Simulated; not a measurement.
zinc blende AlAs, (001) cell, strained to InAs (held in plane at the lattice of InAs): strain +8.07 and +8.07 % in plane, -8.38 % along the normal after relaxing.

```yaml
crystal:
  lattice:
    - [4.37775, 0.00000, 0.00000]
    - [0.00000, 4.37775, 0.00000]
    - [0.00000, 0.00000, 5.24840]
  atoms:
    - { symbol: Al, position: [0.00000, 0.00000, 0.00000] }
    - { symbol: As, position: [0.50000, 0.00000, 0.25000] }
    - { symbol: Al, position: [0.50000, 0.50000, 0.50000] }
    - { symbol: As, position: [0.00000, 0.50000, 0.75000] }
```

Methods: PBE (plane waves to 420 eV, PAW); PBE with spin-orbit coupling (plane waves to 420 eV, PAW); HSE06 (plane waves to 420 eV, PAW); HSE06 with spin-orbit coupling (plane waves to 420 eV, PAW). Geometries and values that name no level are of the first. Values not marked SOC have no spin–orbit coupling; PBE gaps are too small against experiment. Its k-point mesh 7×7×6, Fermi–Dirac width 0.01 eV. HSE06 ran on meshes of its own (5×5×4, 4×4×3); its edges and gaps are taken over the mesh and over extra points off it, mostly where PBE has its edges.

All levels ran on one geometry.

```tsv
level	mesh	gap (eV)	valence edge over the mean potential (eV)	conduction edge (eV)
PBE	7×7×6	0.68	1.12	1.80
HSE06	5×5×4	[?]	[?]	[?]
PBE+SOC	7×7×6	0.65	1.14	1.80
HSE06+SOC	4×4×3	[?]	[?]	[?]
```

**Question.** Some entries are withheld; supply them.

**Answer.** 
- HSE06, gap (eV): 1.36
- HSE06, valence edge over the mean potential (eV): 0.72
- HSE06, conduction edge (eV): 2.09
- HSE06+SOC, gap (eV): 1.39
- HSE06+SOC, valence edge over the mean potential (eV): 0.75
- HSE06+SOC, conduction edge (eV): 2.14
